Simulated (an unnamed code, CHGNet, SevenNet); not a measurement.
**CuScO₂ (R-3m, No. 166): properties by level of theory**

```tsv
level (code)	lattice parameter a (Å)	c axis length (Å)
CHGNet 0.3.0	3.241	17.192
CHGNet-r²SCAN	3.207	17.133
SevenNet-0	3.247	17.147
SevenNet-l3i5	3.243	17.177
PBEsol (unnamed code)	3.202	16.933
```

The unnamed code's density-functional and Hartree–Fock values are scalar-relativistic unless marked +SOC, with PAW data made under PBE.

Computed values are for the static lattice.

The unnamed code is an electronic-structure program.
